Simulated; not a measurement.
BeTe under load (space group F-43m), PBEsol with spin-orbit coupling, rigid bands run with an electronic-structure code. Condition of this run: hydrostatic pressure 5 GPa (the target of the relaxation). Band gap 1.35 eV, N_c = 2.15e19 cm⁻³ and N_v = 1.15e19 cm⁻³ at 300 K, conductivity masses of 0.345 mₑ (electrons) and 0.352 mₑ (holes). Take k_BT = 0.02585 eV.

Task: Find the intrinsic carrier density and the intrinsic Fermi level.

Result: n_i = √(N_c N_v) exp(−E_g/2k_BT) = 1.57e19 × exp(−26.11) = 7.2e7 cm⁻³. The level lies (k_BT/2) ln(N_v/N_c) = -8 meV from mid-gap (positive towards the conduction band). Each 0.1 eV added to the gap lowers n_i by a factor of 6.9.

Task: What built-in voltage has an abrupt junction with N_A = 1e17 and N_D = 1e18 cm⁻³, all dopants ionised?

Result: V_bi = E_g/e − (k_BT/e) ln(N_c N_v/(N_A N_D)) = 1.35 − 0.02585 × 7.81 = 1.15 V, for the computed gap.

Task: A film of it is 8 nm thick. Estimate the confinement energies in an infinite well.

Result: ħ²π²/(2m t²) = 0.376 eV·nm²/(m/mₑ × t²) gives 17.0 meV for electrons and 16.7 meV for holes, so the gap would widen to about 1.38 eV. Finite barriers and nonparabolic bands lower this, and with several valleys or bands the heaviest mass along the normal sets the lowest level, not this average.

Rigid bands with the computed gap; masses take one relaxation time for all states.
